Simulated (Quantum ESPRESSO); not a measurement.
Troubleshooting Quantum ESPRESSO: a failed run on ZrO2 (P4_2/nmc, 6 atoms in the cell). The aim is a self-consistent single point with DFT, PBE, plane waves, PseudoDojo standard norm-conserving (PBE) pseudopotentials.

Cell that was meant: a = 3.6142 Å, b = 3.6142 Å, c = 5.2455 Å, α = 90.00°, β = 90.00°, γ = 90.00°.

Part of the input:

```fortran
&control
    calculation = 'static',
    prefix = 'scf',
    outdir = './tmp/',
    pseudo_dir = './',
```

Log, with long lists cut:

```
     This program is part of the open-source Quantum ESPRESSO suite
     for quantum simulation of materials; please cite

 %%%%%%%%%%%%%%%%%%%%%%%%%%%%%%%%%%%%%%%%%%%%%%%%%%%%%%%%%%%%%%%%%%%%%%%%%%%%%%
     Error in routine  control_checkin (1):
      calculation "static" not allowed
 %%%%%%%%%%%%%%%%%%%%%%%%%%%%%%%%%%%%%%%%%%%%%%%%%%%%%%%%%%%%%%%%%%%%%%%%%%%%%%

     stopping ...
```

### Question
From the messages shown, name the fault and mend the input.

### Answer
The fault is a value that the program does not know. The key takes a closed list of words, and names differ between codes. To fix it, use one of the words that the key accepts. The program stopped before any SCF iteration.

The sound input it was made from differs as follows (other fixes are possible):
```diff
-    calculation = 'static',
+    calculation = 'scf',
```

With that input, the run converged in 17 iterations: free energy E − TS -4566.6417 eV; top of the valence band (on the code's own zero) 10.98 eV; gap on the k-point mesh 4.03 eV; pressure 0.55 GPa; largest force (vector length) 0.073 eV/Å (DFT, PBE, plane waves, PseudoDojo standard norm-conserving (PBE) pseudopotentials).

On the sound input: the starting cell comes from a database of computed structures (which also holds hypothetical and non-ambient phases and stackings), without a prior relaxation at this level. Its lattice was rescaled by a random factor within 2.5 % of one.
